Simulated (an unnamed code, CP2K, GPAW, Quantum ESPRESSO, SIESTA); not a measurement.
# Code comparison for PbS (Fm-3m, 2 atoms in the cell)

Self-consistent single point.

```xyz
2
Lattice="0.0000 2.9700 2.9700 2.9700 0.0000 2.9700 2.9700 2.9700 0.0000" Properties=species:S:1:pos:R:3 pbc="T T T"
Pb     0.0000     0.0000     0.0000
S      2.9700     2.9700     2.9700
```

Shared settings, as the unnamed code writes them: kpoints.mp_grid.grid = 7 7 7; scf.occupations.method = fermi_dirac; scf.occupations.width = 0.05 eV. Potentials and cutoffs stand in the table.

```json
[
 {"code": "GPAW", "model": "PBEsol, GPAW PAW datasets PBEsol (made by gpaw-setup)", "pressure (GPa)": "-1.44", "cutoff": "550 eV"},
 {"code": "Quantum ESPRESSO", "model": "PBEsol, PSlibrary PAW (PBE) pseudopotentials", "pressure (GPa)": "-1.77", "cutoff": "55 Ry"},
 {"code": "SIESTA", "model": "GGA PBEsol, numerical atomic orbitals TZP, PseudoDojo PBEsol standard norm-conserving potentials (rewritten from UPF to PSML)", "pressure (GPa)": "-0.73", "cutoff": "grid 350 Ry"},
 {"code": "unnamed code", "model": "PBEsol, default PAW files made with PBE", "pressure (GPa)": "-1.16", "cutoff": "default"},
 {"code": "CP2K", "model": "PBEsol, GPW, DZVP-MOLOPT-SR-GTH basis, GTH-PBE potentials (GTH_POTENTIALS)", "pressure (GPa)": "0.47", "cutoff": "grid 400 Ry"}
]
```

On the unnamed code's run: spin-orbit coupling is off.

The spread over the programs that give each value: pressure within 2.24 GPa.

SIESTA and CP2K use small atom-centred bases, whose incompleteness enters pressures, forces and empty levels differently from a plane-wave cutoff. The unnamed code's pressure is given at a fixed set of plane waves, as the other plane-wave codes print theirs. CP2K's Pb potential also keeps the 5d electrons in the core (10 valence electrons in the cell, against 20 in the other programs), so its pressure differs by more than the basis. In the pressure, CP2K (by 1.90) lies more than 1 GPa from the median of the plane-wave programs.

This mesh misses zone-boundary points where a band edge of such crystals can lie, so no gaps are given.

The starting cell has typed, rounded lattice constants, without a prior relaxation at this level.

Left out of this page: ABINIT (with a known weakness of the program); Elk and FLEUR (not drawn, or without a comparable value).

Keys are those of the unnamed code.
